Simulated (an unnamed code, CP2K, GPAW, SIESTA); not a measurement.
## ZnS (P6_3mc, 4 atoms in the cell) computed with different codes at matched settings

Band-structure calculation.

```xyz
4
Lattice="3.8058 0.0000 0.0000 -1.9029 3.2959 0.0000 0.0000 0.0000 6.2380" Properties=species:S:1:pos:R:3 pbc="T T T"
Zn     0.0000     2.1973     0.0009
Zn     1.9029     1.0986     3.1199
S      0.0000     2.1973     2.3384
S      1.9029     1.0986     5.4574
```

Shared settings, as the unnamed code writes them: kpoints.mp_grid.grid = 8 8 5; scf.occupations.method = fermi_dirac; scf.occupations.width = 0.05 eV. Potentials and cutoffs stand in the table.

| code | model | gap along the path (eV) | smallest direct gap (eV) | cutoff |
|---|---|---|---|---|
| unnamed code | PBE, default PAW files | 2.22 | 2.22 | 420 eV |
| SIESTA | GGA PBE, numerical atomic orbitals TZP, PseudoDojo PBE standard norm-conserving potentials (rewritten from UPF to PSML) | 2.51 | 2.51 | grid 300 Ry |
| CP2K | PBE, GPW, DZVP-MOLOPT-PBE-GTH basis, GTH-PBE potentials (POTENTIAL_UZH) | 2.18 | 2.18 | grid 600 Ry |
| GPAW | PBE, GPAW PAW datasets PBE (gpaw-data 1.0.1) | 2.21 | 2.21 | 800 eV |

The spread over the programs that give each value: gap along the path within 0.33 eV; smallest direct gap within 0.33 eV.

SIESTA and CP2K use small atom-centred bases, whose incompleteness enters pressures, forces and empty levels differently from a plane-wave cutoff.

In the gap along the path, SIESTA stands apart from the plane-wave programs.

The starting cell comes from a database of computed structures (which also holds hypothetical and non-ambient phases and stackings), without a prior relaxation at this level.

Left out of this page: Quantum ESPRESSO (not drawn, or without a comparable value); FLEUR (with a known weakness of the program).

Keys are those of the unnamed code.
